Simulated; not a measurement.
An unnamed-code run: a single point on PbClF, its geometry relaxed with PBEsol; HSE06/PAW in the unnamed code, no spin-orbit coupling.

Input:

Unnamed-code input:
```yaml
crystal:
  lattice:
    - [4.0684322, 0, 0]
    - [0, 4.0684322, 0]
    - [0, 0, 7.1929290294]
  atoms:
    - { symbol: Pb, position: [0, 0.5, 0.7926050572] }
    - { symbol: Pb, position: [0.5, 0, 0.2073949428] }
    - { symbol: Cl, position: [0.5, 0, 0.6469958149] }
    - { symbol: Cl, position: [0, 0.5, 0.3530041851] }
    - { symbol: F, position: [0.5, 0.5, 0] }
    - { symbol: F, position: [0, 0, 0] }
basis: { ecutwfc: 420, ecutrho_ratio: 4, xc_grid: 2, fft_grid_basis: typed }
kpoints: { mp_grid: { grid: [6, 6, 4] } }
hamiltonian:
  xc: hse06
  dispersion: none
  pseudopotentials: { kind: paw }
scf: { occupations: { method: fermi_dirac, width: 0.01 } }
output: { eigenvalues: true, eigenstates: { kpoints: [[0, 0.4, 0.5], [0, 0, 0.5], [0, 0, 0], [0, 0.5, 0.5], [0, 0.5, 0]] } }
```

Output (explanatory and most iteration lines left out):

```
Pseudopotential: Pb, paw, valence charge 14
Pseudopotential: Cl, paw, valence charge 7
Pseudopotential: F, paw, valence charge 7
Crystal: 6 atoms, lattice volume = 119.058 Å³
Basis set: ecut = 420 eV, 2345 PW (Γ), exchange–correlation on 60×60×100 points (8 copies of the dense FFT grid, shifted against one another)
Bands: 34, of which v1, the nominal top of the filled ones, is band 28 counted from 1 (27 counted from 0)
Symmetry: 16 space group operations
Space group: P4/nmm (ITA 129), of the structure as read, at distance tolerance 4.9e-5 Å
k-points: 30 of 144
Functional: x = pbe(κ = 0.804, μ = 0.2195149727645171), c = pbe(β = 0.06672455060314922), warm-up for x = pbe(κ = 0.804, μ = 0.2195149727645171) + 0.25 (exact …
SCF iter   1: F=—  HF=-27593.671722 eV  |F-HF|=—  |Δ(HF+E_count)|=         —  Δρ=1.16e-3  dr2=1.56e-3  ethr=1.77e-3  ⟨swp⟩=6.1  Hψ=4175  notcnv=0
SCF iter   2: F=-27593.673495 eV  HF=-27593.673295 eV  |F-HF|=1.99e-4  |Δ(HF+E_count)|=   1.57e-3  Δρ=4.91e-4  dr2=1.40e-4  ethr=2.49e-7  ⟨swp⟩=2.1  Hψ=5413  notcnv=0
SCF 1 stopped early in 2 iterations: F = -27593.673495 eV  dr2 = 1.40e-4
Crystal: 6 atoms, lattice volume = 119.058 Å³
Functional: x = pbe(κ = 0.804, μ = 0.2195149727645171) + 0.25 (exact − pbe) at short range (hse, ω = 0.20786987370883472 Å⁻¹), c = pbe(β = 0.06672455060314922); HSE06 as pw.x's `hse` composes it (authors' and Libxc's form: `xc: wpbeh`)
SCF iter   1: F=—  HF=-27601.766413 eV  |F-HF|=—  |Δ(HF+E_count)|=         —  Δρ=8.73e-3  dr2=9.78e-2  ethr=2.51e-6  ⟨swp⟩=7.1  Hψ=4875  notcnv=0
SCF iter   2: F=—  HF=-27601.741878 eV  |F-HF|=—  |Δ(HF+E_count)|=   2.45e-2  Δρ=6.23e-3  dr2=3.27e-2  ethr=2.51e-6  ⟨swp⟩=5.0  Hψ=3946  notcnv=0
SCF 2 stopped early in 8 iterations: F = -27601.749974 eV  dr2 = 1.76e-6
Crystal: 6 atoms, lattice volume = 119.058 Å³
SCF iter   1: F=—  HF=-27601.749758 eV  |F-HF|=—  |Δ(HF+E_count)|=         —  Δρ=4.97e-5  dr2=1.65e-6  ethr=2.95e-7  ⟨swp⟩=4.1  Hψ=2415  notcnv=0
SCF iter   2: F=—  HF=-27601.749758 eV  |F-HF|=—  |Δ(HF+E_count)|=   2.43e-7  Δρ=1.71e-5  dr2=2.32e-7  ethr=2.55e-9  ⟨swp⟩=4.0  Hψ=2918  notcnv=0
SCF 3 converged in 3 iterations: F = -27601.749758 eV  dr2 = 4.86e-8
Free energy (F): -27601.749759 eV
Internal energy: -27601.749759 eV  (E = F + TS)
E sigma→0 (E₀):  -27601.749759 eV
Fermi energy:    7.486411 eV
```

Single points use the geometry relaxed with PBEsol. HSE06 gaps are upper bounds (no full band path). With Pb present, leaving out spin-orbit coupling can change the band edges. Stability against distortions was not tested. The cell is PbClF (space group P4/nmm, No. 129).
